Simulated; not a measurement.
System: LiSiN (model structure, started from the NaSnP type, P6₃mc, No. 186, 6 atoms in the cell). Method: dielectric-dependent PBEsol hybrid (plane waves, PAW).

Settings: plane-wave cutoff 460 eV, 9×9×4 k mesh (along the axes of the cell as run), Fermi–Dirac smearing 0.01 eV, exact-exchange fraction 0.103 as found, scalar-relativistic PAW data made under PBE.

Cell (relaxed with PBEsol):

```
CELL_PARAMETERS angstrom
      2.81583     0.00000     0.00000
     -1.40791     2.43858     0.00000
      0.00000     0.00000     9.22849
ATOMIC_POSITIONS crystal
  Li 0.33333 0.66667 0.26993
  Li 0.66667 0.33333 0.76993
  Si 0.00000 0.00000 0.01455
  Si 0.00000 0.00000 0.51455
  N  0.33333 0.66667 0.60633
  N  0.66667 0.33333 0.10633
```

What does this level give for the band gap, smallest direct gap on the k points sampled and direct gap at Γ?


- band gap: 1.51 eV (indirect)
- smallest direct gap on the k points sampled: 1.72 eV
- direct gap at Γ: 5.91 eV

Note: the relaxation could raise the start's symmetry but not lower it, so the cell can be a saddle point; cell and atoms aren't relaxed at this level (largest force component 0.22 eV/Å, pressure -1.1 GPa).

The computed numbers hold no vibrational or temperature effects.

Cost on a shared machine: roughly 9 core-minutes.

A model structure was made by putting elements into a prototype or built by hand; it is no filed structure, need not be a known phase, and can be a saddle point held by its symmetry.
